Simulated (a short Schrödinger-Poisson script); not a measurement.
# Gated Al0.25Ga0.75N/GaN polarisation-induced gas

Structure: gated Al0.25Ga0.75N/GaN polarisation-induced gas, at 20 K.

| layer | material | thickness (nm) | Na (cm⁻³) |
|---|---|---|---|
| 1 | Al0.25Ga0.75N | 10 | - |
| 2 | GaN | 6000 | 7e15 |

The device is made up for the run: typed textbook-type constants, with dimensions and the other settings drawn at random. Al0.25Ga0.75N: permittivity 9.35, conduction-band edge (eV) 0.336, gap (eV) 3.91, electron mass (mₑ) 0.23, Nv at 300 K (cm⁻³) 4.6e19. GaN: permittivity 9.5, conduction-band edge (eV) 0, gap (eV) 3.43, Nv at 300 K (cm⁻³) 4.6e19.

Channel valleys (confinement mass, in-plane density-of-states mass, number): Γ 0.2, 0.2, 1. At the gate the conduction-band edge of layer 1 lies 1.17 eV − eVg above the Fermi level of the channel; the field vanishes at the back. Sheet of polarisation charge: +1.2e13 e/cm² at 10 nm from the gate. The barrier under the gate holds no holes. Gaps are held at their typed values at every temperature. Mesh 0.08 nm at interfaces.

From a short Schrödinger-Poisson script (our own, NumPy): 1D Poisson equation in equilibrium, electrons quantum, Hartree (BenDaniel-Duke, 40 states a valley, the channel's in-plane mass for all, wave functions free to enter the barrier), parabolic valleys, classical holes, full ionisation, no traps, pinning or gate leakage.

| Vg (V) | electrons (cm⁻²) | in the channel layer | C (μF/cm²) | Γ E0 (meV) | Γ E1 (meV) |
|---|---|---|---|---|---|
| 0.5 | 8.21e12 | 7.47e12 | 0.760 | -95.8 | -2.0 |
| 0.35 | 7.50e12 | 6.89e12 | 0.754 | -88.5 | -0.1 |
| 0.2 | 6.80e12 | 6.31e12 | 0.747 | -81.0 | 2.7 |
| 0.05 | 6.10e12 | 5.71e12 | 0.740 | -73.0 | 7.2 |
| -0.1 | 5.41e12 | 5.11e12 | 0.734 | -64.8 | 12.6 |
| -0.25 | 4.73e12 | 4.50e12 | 0.729 | -56.6 | 17.8 |
| -0.4 | 4.05e12 | 3.88e12 | 0.723 | -48.5 | 22.8 |
| -0.55 | 3.38e12 | 3.25e12 | 0.716 | -40.4 | 27.5 |
| -0.7 | 2.71e12 | 2.63e12 | 0.708 | -32.4 | 32.0 |
| -0.85 | 2.05e12 | 2.00e12 | 0.699 | -24.5 | 36.1 |
| -1 | 1.40e12 | 1.38e12 | 0.687 | -16.8 | 39.7 |
| -1.15 | 7.66e11 | 7.56e11 | 0.671 | -9.2 | 42.7 |
| -1.3 | 1.51e11 | 1.50e11 | 0.630 | -1.1 | 45.6 |

Gate voltages with under 1e6 electrons/cm² are left out.

Subbands count from the Fermi level.
